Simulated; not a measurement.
HfSi (model structure, started from the CoSn type, P6/mmm, No. 191, 6 atoms in the cell): properties by level of theory

```json
[
 {"level (code)": "PBE", "lattice parameter a (Å)": "6.135", "lattice parameter c (Å)": "4.042", "enthalpy of formation (eV/atom)": "-0.067"},
 {"level (code)": "PBEsol", "lattice parameter a (Å)": "6.038", "lattice parameter c (Å)": "4.037", "enthalpy of formation (eV/atom)": "-0.087"},
 {"level (code)": "PBE-D3(BJ)", "lattice parameter a (Å)": "6.064", "lattice parameter c (Å)": "4.020", "enthalpy of formation (eV/atom)": "-0.058"}
]
```

Caveats: a distance lies near a switch of the dispersion term, which can move the cell (PBE-D3(BJ)). The program's density-functional and Hartree–Fock values are scalar-relativistic unless marked +SOC, with PAW data made under PBE.

Static lattice: no zero-point or thermal effects.

A model structure was made by putting elements into a prototype or built by hand; it is no filed structure, need not be a known phase, and can be a saddle point held by its symmetry.

The program is an electronic-structure code.
